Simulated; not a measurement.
ZrSnTe: element substitutions

Base system: ZrSnTe (space group P4/nmm, No. 129; a = 4.0442 Å, c = 8.6782 Å; a cell from a computed database, its experimental status unchecked).

Each row replaces one element on all its sites; cell and atoms are relaxed.

Calculations: PBEsol (PAW; 420 eV plane waves; no SOC).

```
case     lattice parameter a  c/a ratio
-------  -------------------  ---------
base              7.642 bohr      2.146
Sn → Hg           7.564 bohr      2.148
Sn → Ge           7.261 bohr      2.227
Sn → C                   ___        ___
```

### Question
Complete the table.

### Answer

- Sn → C, lattice parameter a: 6.577 bohr
- Sn → C, c/a ratio: 2.841

No phonon test of stability was made. As relaxed here, ZrHgTe and ZrTeC are hypothetical phases, not in the database extracts checked. The final runs are not spin-polarised. ZrTeC changed shape or symmetry markedly on relaxing and may have left the parent's structure type. ZrHgTe has a high density of states at the Fermi level and may be magnetic at this level.
